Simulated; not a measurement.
Where the default PAW files enter, the runs use the earlier of the program's two default sets.

Inside the gap of an insulator the Bloch states are evanescent, with a wavenumber k + iκ along the transport direction.

Input:

```
Mg2Si
1.0
    4.48280     0.00000     0.00000
    0.00000     4.48280     0.00000
    2.24140    -2.24140     3.16982
Mg Si
2 1
Direct
  0.75000   0.75000   0.50000
  0.25000   0.25000   0.50000
  0.00000   0.00000   0.00000
```

Space group of this cell: Fm-3m. The cell is taken as given.

Transport runs along the normal of the first two printed cell vectors, the (001) plane of the conventional cell.

The gap is the functional's own, uncorrected, and κ follows it; spin-orbit coupling is left out. Mid-gap means the computed energy nearest the middle.

Give the band gap and the smallest decay constant κ at mid-gap that r2SCAN yields.

Gap 0.45 eV on a 10×10×10 mesh; κ = 0.095 1/Å, at the zone centre.
